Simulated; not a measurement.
Worked example: self-consistent single point of a (001) slab of Mg2Sn (cut from a parent of space group no. 225; 12 atoms in the cell) in the unnamed code

Computed with LDA (PW92), PAW files made with PBE (plane waves; the unnamed code).

Input as run:

Unnamed-code input:
```yaml
# Mg2Sn
crystal:
  lattice:
    - [4.828064, 0.000000, 0.000000]
    - [-4.828064, 4.828064, 0.000000]
    - [0.000000, 0.000000, 27.830500]
  atoms:
    - { symbol: Mg, position_ang: [2.414032, 0.000000, 11.380086] }
    - { symbol: Mg, position_ang: [0.000000, 2.414032, 11.380086] }
    - { symbol: Mg, position_ang: [0.000000, 2.414032, 7.999989] }
    - { symbol: Mg, position_ang: [2.414032, 0.000000, 7.999989] }
    - { symbol: Mg, position_ang: [2.414032, 0.000000, 18.140393] }
    - { symbol: Mg, position_ang: [0.000000, 2.414032, 18.140393] }
    - { symbol: Mg, position_ang: [0.000000, 2.414032, 14.760295] }
    - { symbol: Mg, position_ang: [2.414032, 0.000000, 14.760295] }
    - { symbol: Sn, position_ang: [0.000000, 0.000000, 13.070205] }
    - { symbol: Sn, position_ang: [-2.414032, 2.414032, 9.689996] }
    - { symbol: Sn, position_ang: [0.000000, 0.000000, 19.830511] }
    - { symbol: Sn, position_ang: [-2.414032, 2.414032, 16.450414] }
kpoints:
  mp_grid: { grid: [5, 5, 1] }
hamiltonian:
  xc: lda
  pseudopotentials: { paw: { folder: ./paw }, kind: paw }
scf:
  occupations: { method: fermi_dirac, width: 0.1 }
output:
  forces: true
  eigenvalues: true
  stress: true
```

The program printed (abridged):

```
WARN basis.ecutwfc = 420 eV, the default
WARN dft: RAYON_NUM_THREADS=1 ignored (pool sized by the plan → 1); use --threads N
Pseudopotentials: kind: paw
Pseudopotential: Mg, paw, valence charge 10
Pseudopotential: Sn, paw, valence charge 14
Crystal: 12 atoms, lattice volume = 648.735 Å³
Basis set: ecut = 420 eV, 12609 PW (Γ)
Bands: 82, of which v1, the nominal top of the filled ones, is band 68 counted from 1 (67 counted from 0)
Symmetry: 8 space group operations
Space group: P4mm (ITA 99), of the structure as read, at distance tolerance 8.7e-5 Å
k-points: 6 of 25
PAW frozen core: Mg, regenerated for the run's functional, and the local potential with it
PAW frozen core: Sn, regenerated for the run's functional, and the local potential with it
Initial density: superposition of atomic densities (neutral atoms: chi_scale 0, normalization atom)
Initial wavefunctions: pseudopotential atomic-orbital guess
Eigensolver: davidson
Functional: x = slater, c = lda
SCF iter   1: F=—  HF=-38732.527378 eV  |F-HF|=—  |Δ(HF+E_count)|=         —  Δρ=1.94e-2  dr2=3.64e1  ethr=3.10e-3  ⟨swp⟩=15.7  Hψ=2723  notcnv=0  defer=2
all-band conjugate gradients solve this SCF's bands
preconditioner: auto → LDOS
SCF iter   2: F=—  HF=-38730.549062 eV  |F-HF|=—  |Δ(HF+E_count)|=    1.98e0  Δρ=7.29e-3  dr2=1.13e0  ethr=3.10e-3  ⟨swp⟩=4.5  Hψ=1122  notcnv=0  defer=5
SCF iter   3: F=—  HF=-38730.373116 eV  |F-HF|=—  |Δ(HF+E_count)|=   1.76e-1  Δρ=3.62e-3  dr2=1.75e-1  ethr=8.30e-4  ⟨swp⟩=3.5  Hψ=1006  notcnv=0  defer=5
SCF iter   4: F=—  HF=-38730.330053 eV  |F-HF|=—  |Δ(HF+E_count)|=   4.31e-2  Δρ=1.10e-3  dr2=3.33e-2  ethr=1.29e-4  ⟨swp⟩=2.8  Hψ=979  notcnv=0  defer=6
SCF iter   5: F=—  HF=-38730.325750 eV  |F-HF|=—  |Δ(HF+E_count)|=   4.30e-3  Δρ=4.25e-4  dr2=6.36e-3  ethr=2.45e-5  ⟨swp⟩=2.0  Hψ=623  notcnv=0  defer=6
SCF iter   6: F=—  HF=-38730.324913 eV  |F-HF|=—  |Δ(HF+E_count)|=   8.37e-4  Δρ=1.22e-4  dr2=7.97e-4  ethr=4.68e-6  ⟨swp⟩=2.2  Hψ=598  notcnv=0  defer=6
SCF iter   7: F=—  HF=-38730.324857 eV  |F-HF|=—  |Δ(HF+E_count)|=   5.64e-5  Δρ=4.54e-5  dr2=6.36e-5  ethr=5.86e-7  ⟨swp⟩=2.0  Hψ=506  notcnv=0  defer=6
SCF iter   8: F=—  HF=-38730.324965 eV  |F-HF|=—  |Δ(HF+E_count)|=   1.08e-4  Δρ=1.54e-5  dr2=4.09e-6  ethr=4.68e-8  ⟨swp⟩=2.0  Hψ=684  notcnv=0  defer=6
SCF iter   9: F=—  HF=-38730.324964 eV  |F-HF|=—  |Δ(HF+E_count)|=   3.58e-7  Δρ=4.50e-6  dr2=3.28e-7  ethr=3.01e-9  ⟨swp⟩=2.3  Hψ=685  notcnv=0  defer=6
SCF iter  10: F=-38730.324964 eV  HF=-38730.324964 eV  |F-HF|=1.64e-9  |Δ(HF+E_count)|=   8.10e-9  Δρ=1.61e-6  dr2=2.52e-8  ethr=7.35e-11  ⟨swp⟩=16.5  Hψ=2318  notcnv=0
SCF 1 converged in 10 iterations: F = -38730.324964 eV  dr2 = 2.52e-8
SCF converged after 10 iterations
Free energy (F): -38730.324964 eV
Harris-Foulkes:  -38730.324964 eV  (|F-HF|=1.64e-9)
Internal energy: -38730.121506 eV  (E = F + TS)
E sigma→0 (E₀):  -38730.223235 eV
Entropy (-TS):   -0.203458 eV (-16.955 meV/atom)
Fermi energy:    0.813296 eV
--- Per-component energies (eV) ---
  E_band       = -4101.573343
  E_kinetic    = 1233.430265
  E_local      = -107972.236613  (includes V_loc(G=0)·N_el)
  E_nonlocal   = 2166.685620
  E_hartree    = 51363.619279
  E_xc         = -704.321574
  E_vxc        = -589.885734  (∫ρ·V_xc dr)
  E_paw        = -19145.238807  (= ΣΔE_a)
  E_vpaw       = -1666.799385  (= ΣTr[D̂ρ^β])
  E_aug_tail   = 0.000096  (compensation charges beyond the density's cutoff)
  E_ewald      = 34325.036828
  E_core_change = 2.903399  (= ΣΔE_core)
  E_smearing   = -0.203458  (= −TS)
  E_closure    = 0.000000  (closes the sum)
  Σ components = -38730.324964   (vs F -38730.324964, Δ=0.00e0)
--- Forces (eV/Å), atoms counted from 1 ---
  atom   1  Mg    -0.00000000     0.00000000     0.09489742
  atom   2  Mg    -0.00000000     0.00000000     0.09489742
  atom   3  Mg     0.00000000     0.00000000     0.12669744
  atom   4  Mg     0.00000000     0.00000000     0.12669744
  atom   5  Mg    -0.00000000    -0.00000000     0.16213058
  atom   6  Mg     0.00000000     0.00000000     0.16213058
  atom   7  Mg     0.00000000     0.00000000     0.05679852
  atom   8  Mg    -0.00000000     0.00000000     0.05679852
  atom   9  Sn    -0.00000000     0.00000000    -0.12876031
  atom  10  Sn    -0.00000000     0.00000000    -0.11804971
  atom  11  Sn     0.00000000     0.00000000    -0.33535473
  atom  12  Sn     0.00000000     0.00000000    -0.29910369
  max |Σ_I F_I| component: 2.21e-4 eV/Å
--- Stress (GPa, compression-positive) ---
       -1.555271       0.000000      -0.000000
        0.000000      -1.555271      -0.000000
       -0.000000       0.000000      -0.657914
  P = ⅓ Tr σ = -1.2562 GPa (-12.562 kbar)
  The stress holds the Pulay correction. Without it, at fixed plane waves, as pw.x and ABINIT print it: P = -1.2596 GPa
--- Band table (eV; the first three rows and the last of 6) ---
  k-point 0: bands = ["-75.1952", "-75.1945", "-74.8906", "-74.8899", "-74.7328", "-74.7321", "-74.3058", "-74.3051", "-42.6418", "-42.6405", "-42.6179", "-42.6179", "-42.6009", "-42.6009", "-42.3203", "-42.3202", "-42.3202", "-42.3189", "-42.3091", [...]
  k-point 1: bands = ["-75.1951", "-75.1945", "-74.8905", "-74.8899", "-74.7328", "-74.7322", "-74.3057", "-74.3051", "-42.6416", "-42.6407", "-42.6177", "-42.6177", "-42.6011", "-42.6011", "-42.3201", "-42.3198", "-42.3198", "-42.3190", "-42.3095", [...]
  k-point 2: bands = ["-75.1949", "-75.1947", "-74.8903", "-74.8901", "-74.7326", "-74.7324", "-74.3055", "-74.3053", "-42.6413", "-42.6410", "-42.6174", "-42.6173", "-42.6016", "-42.6015", "-42.3198", "-42.3194", "-42.3192", "-42.3191", "-42.3103", [...]
  k-point 5: bands = ["-75.1948", "-75.1948", "-74.8903", "-74.8902", "-74.7325", "-74.7324", "-74.3054", "-74.3054", "-42.6412", "-42.6411", "-42.6208", "-42.6138", "-42.6053", "-42.5979", "-42.3228", "-42.3196", "-42.3195", "-42.3153", "-42.3142", [...]
```

The run converged in 10 iterations.

The starting cell comes from a database of computed structures (which also holds hypothetical and non-ambient phases and stackings), without a prior relaxation at this level. The slab is cut from that crystal, and its faces are unrelaxed. Its lattice was rescaled in the plane by a random factor within 2.5 % of one. The two faces of this cut differ, and no dipole correction was used.
